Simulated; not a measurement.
Take TaSi2 (space group P6_222, No. 180; a = 4.803 Å, c = 6.603 Å) as the base. Axes: x lies along a and z along c of the hexagonal cell.

The values are results of Kohn–Sham DFT with the PBE functional, run with PAW and 420 eV plane waves, without spin-orbit coupling, not measurements.

For the base:

```
Item                             Value
-----------------------------  -------
Pressure                       0.0 GPa
Shortest interatomic distance  2.568 Å
```

One thing is altered: the symmetric strain tensor [-0.0047 -0.0019 0.0129; -0.0019 0.0007 0.0023; 0.0129 0.0023 0.0042]; the atoms relax in the strained cell.

Q: How does this affect the pressure?

A: The pressure (mean of the normal stresses, compression positive) stays essentially unchanged (0.0 GPa against -0.1 GPa).

Q: How does this affect the energy relative to the base?

A: The energy grows by 4.9 meV/atom.

Q: Estimate the effect on the largest internal atomic displacement.

A: The largest internal atomic displacement comes out as 0.016 Å.

Q: What happens to the shortest interatomic distance?

A: The shortest interatomic distance drops by 0.011 Å (2.568 Å → 2.557 Å).

Without a gap, meshes like the base's 11×11×7 leave anisotropic stresses uncertain by several tenths of a GPa, and small strain energies with them. Stability against distortions was not tested. The final runs are not spin-polarised. An odd electron count without spin: TaSi2.
